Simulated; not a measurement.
The structure below was relaxed with r2SCAN+rVV10 (PAW, scalar-relativistic without spin-orbit coupling), earlier PAW set, at pressure 75 GPa.

Space group P-3m1 (No. 164); a = 2.945 Å, b = 2.945 Å, c = 4.915 Å, α = 90.00°, β = 90.00°, γ = 120.00°

```json
[
 {"atom": "Ta", "site": "1a", "symmetry": "-3m.", "x": "0.0000", "y": "0.0000", "z": "0.0000"},
 {"atom": "S", "site": "2d", "symmetry": "3m.", "x": "0.3333", "y": "0.6667", "z": "0.3226"}
]
```

### Question
Write out a cell with all atoms.

### Answer
```xyz
3
Lattice="2.9450 0.0000 0.0000 -1.4725 2.5505 0.0000 0.0000 0.0000 4.9150" Properties=species:S:1:pos:R:3 pbc="T T T"
Ta     0.0000     0.0000     0.0000
S      0.0000     1.7003     1.5858
S      1.4725     0.8502     3.3292
```
This is the conventional cell.

Load acts through the strain it causes; cell and atoms are relaxed under it. Whether these cells are dynamically stable was not tested. No other phases were tried under pressure. The final runs are not spin-polarised. The cell was made from TaS₂ in the CdI2 type structure (space group P-3m1, No. 164; layered, stacked along the Cartesian z axis) by this change: pressure 75 GPa.
